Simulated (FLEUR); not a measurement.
Worked example: self-consistent single point of Os (P-3m1, 2 atoms in the cell) in FLEUR.

Method of the run: FLEUR with PBE, all-electron FLAPW (FLEUR), scalar-relativistic valence.

```
CELL_PARAMETERS angstrom
      1.35817    -2.35243     0.00000
      1.35817     2.35243     0.00000
      0.00000     0.00000     4.29840
ATOMIC_POSITIONS crystal
  Os 0.33333 0.66667 0.26163
  Os 0.66667 0.33333 0.75000
```

Reference input (self-consistent single point, DFT, PBE, all-electron FLAPW (FLEUR), scalar-relativistic valence): Kmax = 4.4 1/bohr; GmaxXC = 13.2 1/bohr; xcFunctional = pbe; jspins = 1; l_soc = F; mode = hist; fermiSmearingEnergy = 0.00367493 Htr; mesh (inpgen div1-3) = 5 5 3; inpgen gamma flag = false; Gmax = 13.2 1/bohr; numbands = 0; maxIterBroyd = 15. This run's input differs from it in these lines:

```diff
@@ -61,2 +61,3 @@
          <lo type="SCLO" l="1" n="5" eDeriv="0"/>
+         <lo type="SCLO" l="0" n="6" eDeriv="2"/>
       </species>
```

Output, abridged:

```
 Iteration:     1   Distance:      92.67304719 me/bohr^3
**************FLEUR-Error*****************
Error message: differ 2: problems with solving dirac equation
Error occurred in subroutine: differ
Hint: The n=6 l=1 state of an atom with Z=76 seems to be above the reasonable energy range.
Error from PE:0/1
 Last known location:
```

The program stopped with an error at about iteration 1. 

The starting cell has typed, rounded lattice constants, without a prior relaxation at this level. Its lattice was rescaled by up to half a per cent. One atom was moved a little off its site on purpose. Values depend on the basis (sphere radii, cutoffs, local orbitals), which need not be converged.
